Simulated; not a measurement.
A bare Ru wire along [11-20], 43 atoms a period, stretched and compressed along its axis from its relaxed period of 2.687 Å, atoms relaxed at each length.

All values below come from PBE (plane waves to 420 eV, PAW). Mesh 1×1×24. No spin polarisation, so a magnetic state wasn't tested. Periodic along z alone, with about 11 Å of vacuum beside it. An idealised model, cut from the bulk lattice. Symmetry and one short period hold its shape; lower forms weren't sought. Buckling under compression is shut out by symmetry and the short period. Energies are free energies at a Fermi–Dirac width of 0.05 eV, from the unstrained cell.

```json
[
 {"strain (%)": "-3.0", "energy (meV a period)": "+883", "axial force (nN)": "-36.65"},
 {"strain (%)": "-1.5", "energy (meV a period)": "+211", "axial force (nN)": "-17.16"},
 {"strain (%)": "0.0", "energy (meV a period)": "0", "axial force (nN)": "-0.01"},
 {"strain (%)": "+1.5", "energy (meV a period)": "+190", "axial force (nN)": "+14.73"},
 {"strain (%)": "+3.0", "energy (meV a period)": "+722", "axial force (nN)": "+27.15"},
 {"strain (%)": "+6.0", "energy (meV a period)": "+2588", "axial force (nN)": "+45.65"}
]
```

The slope of the force at zero strain is 1100 nN.
